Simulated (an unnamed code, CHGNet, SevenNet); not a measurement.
C axis length of SrSnO3 (I4/mcm, No. 140, 10 atoms in the cell; start mp-12867; a measured phase of this formula has another space group) at several levels of theory

No measured value is used here.

```
level (code)         value (Å)
-------------------  ---------
CHGNet 0.3.0             8.334
CHGNet-r²SCAN            8.246
SevenNet-0               8.349
LDA (unnamed code)               ___
PBE (unnamed code)             8.336
PBEsol (unnamed code)          8.243
PBE-D3(BJ) (unnamed code)      8.293
PBE-D4 (unnamed code)          8.298
```

**Question.** What belongs in the gaps?

**Answer.** 
- LDA (unnamed code), value (Å): 8.168

CHGNet 0.3.0, CHGNet-r²SCAN, SevenNet-0, LDA, PBE, PBEsol, PBE-D3(BJ), PBE-D4: the relaxation could not lower the start's symmetry, so the cell can be a saddle point above a distorted one. The unnamed code's density-functional and Hartree–Fock values are scalar-relativistic unless marked +SOC, with PAW data made under PBE.

Machine-learned potentials (CHGNet 0.3.0, CHGNet-r²SCAN, SevenNet-0) are trained on DFT data: a solid inside that data is no test of them.

A start named mp-… is a Materials Project structure, which need not be a measured phase.
